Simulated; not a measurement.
# Step by step: surface energy of the Li(110) slab, the mean of its two faces

Consider the surface energy of the Li(110) slab, the mean of its two faces. Reaction: 24 Li (bcc) → cell A.

A: a slab of Li (bcc, Im-3m) cut along (110), 24 atoms, oblique cell of 6.88 × 5.95 Å (33.4 Å²), symmetry Cmme within 0.02 Å, 12.0 Å thick under 16 Å of vacuum, in-plane vectors held at the crystal's; planes from bottom to top: Li4 × 6; all atoms within 0.5 Å of the crystal's sites, so no reconstruction; spin state with PBE: run without spin.

Method: PAW, neutral cells at 0 K with nuclei at rest, on structures from PBE. The program runs with its default PAW set. Larger cells are relaxed from a start prepared with the learned potential CHGNet till forces fall under 0.03 eV/Å, which some starts already meet. A dispersion term (D3(BJ), or D4 for r2SCAN) was computed beside these levels and is taken off wherever the name lacks it. Space groups of crystals are read within 0.01 Å.

Total energies of the cells in eV, at zero smearing width. They compare only within one column; the weights balance every element.

```tsv
cell	atoms	weight	PBE
A: Li(110) slab	24	+1	-4910.43140
Li (bcc)	4	−6	-818.74636
```

PBE: (-4910.43140) − 6 × (-818.74636) = 2.0468 eV; dividing by 2 × 33.423 Å² and converting at 16.022 J/m² per eV/Å² gives 0.49 J/m².
